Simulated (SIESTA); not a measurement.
## Worked example: self-consistent single point of AgCl (Fm-3m, 2 atoms in the cell) in SIESTA

Method: GGA PBE, numerical atomic orbitals TZP, PseudoDojo PBE standard norm-conserving potentials (rewritten from UPF to PSML) in SIESTA 5.4.2.

Input as run:

```
# files in the folder: Ag.psml Cl.psml (PseudoDojo PBE standard)
SystemName  AgCl
SystemLabel siesta

NumberOfAtoms                2
NumberOfSpecies              2
%block ChemicalSpeciesLabel
  1 47 Ag
  2 17 Cl
%endblock ChemicalSpeciesLabel
LatticeConstant              1.0 Ang
%block LatticeVectors
     0.000000000    2.761125000    2.761125000
     2.761125000    0.000000000    2.761125000
     2.761125000    2.761125000    0.000000000
%endblock LatticeVectors
AtomicCoordinatesFormat      Ang
%block AtomicCoordinatesAndAtomicSpecies
     0.000000000    0.000000000    0.000000000  1
     2.761125000    2.761125000    2.761125000  2
%endblock AtomicCoordinatesAndAtomicSpecies

XC.functional                GGA
XC.authors                   PBE
PAO.BasisSize                TZP
PAO.EnergyShift              0.005 Ry
MeshCutoff                   400 Ry
%block kgrid.MonkhorstPack
    4   0   0  0.0
    0   4   0  0.0
    0   0   4  0.0
%endblock kgrid.MonkhorstPack
OccupationFunction           FD
ElectronicTemperature        0.02 eV

MaxSCFIterations             150
SCF.Mixer.Method             Pulay
SCF.Mixer.Weight             0.25
SCF.Mixer.History            6
SCF.DM.Tolerance             1.0E-05
Diag.ParallelOverK           true
WriteForces                  true
```

The program printed (abridged):

```
reinit: Reading from file input.fdf

reinit: System Name: AgCl
reinit: System Label: siesta

coor:   Atomic-coordinates input format  =     Cartesian coordinates
coor:                                          (in Angstroms)

siesta: Atomic coordinates (Bohr) and species
siesta:      0.00000   0.00000   0.00000  1        1
siesta:      5.21777   5.21777   5.21777  2        2

siesta: System type = bulk

initatomlists: Number of atoms, orbitals, and projectors:      2    42    36

siesta: ******************** Simulation parameters ****************************
redata: Spin configuration                          = none
redata: Time-Reversal Symmetry                      = T
redata: Number of Atomic Species                    =        2
redata: Mesh Cutoff                                 =   400.0000 Ry
redata: Net charge of the system                    =     0.0000 |e|
redata: Min. number of SCF Iter                     =        0
redata: Max. number of SCF Iter                     =      150
redata: SCF convergence failure will abort job
redata: SCF mix quantity                            = Hamiltonian
redata: Mix DM or H after convergence               =   F
redata: Recompute H after scf cycle                 =   F
redata: Mix DM in first SCF step                    =   T
redata: No kicks to SCF
redata: DM Mixing Weight for Kicks                  =     0.5000
redata: Require Harris convergence for SCF          =   F
redata: Harris energy tolerance for SCF             =     0.000100 eV
redata: Require DM convergence for SCF              =   T
redata: DM tolerance for SCF                        =     0.000010
redata: Require EDM convergence for SCF             =   F
redata: EDM tolerance for SCF                       =     0.001000 eV
redata: Require H convergence for SCF               =   T
redata: Hamiltonian tolerance for SCF               =     0.001000 eV
redata: Require (free) Energy convergence for SCF   =   F
redata: (free) Energy tolerance for SCF             =     0.000100 eV
redata: Using DFT-D3 dispersion                     =   F
redata: Using Saved Data (generic)                  =   F
redata: Method of Calculation                       = Diagonalization
redata: Electronic Temperature                      =   232.0904 K
redata: Number of TDED substeps                     =        3
redata: Dynamics option                             = Single-point calculation
redata: Save all siesta data in one NC              =   F
redata: ***********************************************************************

%block SCF.Mixers
  Pulay
%endblock SCF.Mixers

%block SCF.Mixer.Pulay
  # Mixing method
  method pulay
  variant stable

  # Mixing options
  weight 0.2500
  weight.linear 0.2500
  history 6
%endblock SCF.Mixer.Pulay

DM_history_depth set to one: no extrapolation allowed by default for geometry relaxation
Size of DM history Fstack: 1
Total number of electrons:    26.000000
Total ionic charge:    26.000000

* ProcessorY, Blocksize:    1  43

* Orbital distribution balance (max,min):    42    42

k-point displ. along   1 input, could be:     0.00    0.50
k-point displ. along   2 input, could be:     0.00    0.50
k-point displ. along   3 input, could be:     0.00    0.50
 Kpoints in:           48 . Kpoints trimmed:           44

siesta: k-grid: Number of k-points = 44
siesta: k-points from Monkhorst-Pack grid
siesta: k-cutoff (effective) =     7.810 Ang
siesta: k-point supercell and displacements
siesta: k-grid:     4     0     0      0.000
siesta: k-grid:     0     4     0      0.000
siesta: k-grid:     0     0     4      0.000

diag: Algorithm                                     = D&C
diag: Parallel over k                               =   F
diag: Use parallel 2D distribution                  =   F
diag: Parallel block-size                           = 43
diag: Parallel distribution                         =     1 x     1
diag: Used triangular part                          = Lower
diag: Absolute tolerance                            =  0.100E-15
diag: Orthogonalization factor                      =  0.100E-05
diag: Memory factor                                 =  1.0000

superc: Internal auxiliary supercell:     7 x     7 x     7  =     343
superc: Number of atoms, orbitals, and projectors:    686  14406  12348

                        Single-point calculation

superc: Internal auxiliary supercell:     7 x     7 x     7  =     343
superc: Number of atoms, orbitals, and projectors:    686  14406  12348

outcell: Unit cell vectors (Ang):
        0.000000    2.761125    2.761125
        2.761125    0.000000    2.761125
        2.761125    2.761125    0.000000

outcell: Cell vector modules (Ang)   :    3.904820    3.904820    3.904820
outcell: Cell angles (23,13,12) (deg):     60.0000     60.0000     60.0000
outcell: Cell volume (Ang**3)        :     42.1006
new_DM -- step:     1
Initializing Density Matrix...

Attempting to read DM from file... Failed...
DM filled with atomic data:

InitMesh: MESH = 40 x 40 x 40 = 64000
InitMesh: Mesh cutoff (required, used) =   400.000   435.022 Ry

stepf: Fermi-Dirac step function

        iscf     Eharris(eV)        E_KS(eV)     FreeEng(eV)     dDmax    Ef(eV) dHmax(eV)
   scf:    1    -4659.068977    -4662.307275    -4662.309588  0.805130 -3.041175  9.810358
   scf:    2    -4665.707435    -4664.407903    -4664.407903  0.455027 -3.737666  2.636267
   scf:    3    -4664.621130    -4664.550510    -4664.550510  0.147592 -3.878044  0.326694
   scf:    4    -4664.509852    -4664.538074    -4664.538074  0.085353 -4.102766  0.883895
   scf:    5    -4664.551098    -4664.551662    -4664.551662  0.074735 -3.930402  0.238333
   scf:    6    -4664.553343    -4664.552795    -4664.552795  0.016618 -4.018153  0.015024
   scf:    7    -4664.552777    -4664.552793    -4664.552793  0.002152 -4.030556  0.018825
   scf:    8    -4664.552802    -4664.552800    -4664.552800  0.001320 -4.023622  0.001304
   scf:    9    -4664.552800    -4664.552800    -4664.552800  0.000133 -4.024337  0.000773
   scf:   10    -4664.552800    -4664.552800    -4664.552800  0.000051 -4.024066  0.000000
   scf:   11    -4664.552800    -4664.552800    -4664.552800  0.000000 -4.024066  0.000000

SCF Convergence by DM+H criterion
max |DM_out - DM_in|         :     0.0000000466
max |H_out - H_in|      (eV) :     0.0000001522
SCF cycle converged after 11 iterations

Using DM_out to compute the final energy and forces

siesta: E_KS(eV) =            -4664.5528

siesta: E_KS - E_eggbox =     -4664.5528

siesta: Atomic forces (eV/Ang):
     1    0.000000   -0.000000    0.000000
     2    0.000000   -0.000000   -0.000000
   Tot    0.000000   -0.000000   -0.000000
   Max    0.000000
   Res    0.000000    sqrt( Sum f_i^2 / 3N )
   Max    0.000000    constrained

Stress tensor Voigt[x,y,z,yz,xz,xy] (kbar):      -21.26      -21.26      -21.26       -0.11       -0.11       -0.11
(Free)E + p*V (eV/cell)    -4663.9942
Target enthalpy (eV/cell)    -4664.5528

siesta: Program's energy decomposition (eV):
siesta: Ebs     =      -690.612735
siesta: Eions   =      6317.452658
siesta: Ena     =       774.531947
siesta: Ekin    =      1605.432464
siesta: Enl     =         4.540644
siesta: Eso     =         0.000000
siesta: Edftu   =         0.000000
siesta: DEna    =        21.177220
siesta: DUscf   =         0.507065
siesta: DUext   =         0.000000
siesta: Ex      =      -709.766086
siesta: Ec      =       -43.523397
siesta: Exc     =      -753.289483
siesta: Eharris =     -4664.552800
siesta: Etot    =     -4664.552800
siesta: FreeEng =     -4664.552800

siesta: Stress tensor (static) (eV/Ang**3):
siesta:    -0.013268   -0.000070   -0.000070
siesta:    -0.000070   -0.013268   -0.000070
siesta:    -0.000070   -0.000070   -0.013268

siesta: Cell volume =         42.100592 Ang**3

siesta: Pressure (static):
siesta:                Solid            Molecule  Units
siesta:           0.00014450          0.00014450  Ry/Bohr**3
siesta:           0.01326763          0.01326763  eV/Ang**3
siesta:          21.25708617         21.25708617  kBar
```

The run converged in 11 iterations.

The starting cell has typed, rounded lattice constants, without a prior relaxation at this level. Its lattice was rescaled by up to half a per cent. Values carry the incompleteness of an atom-centred basis.
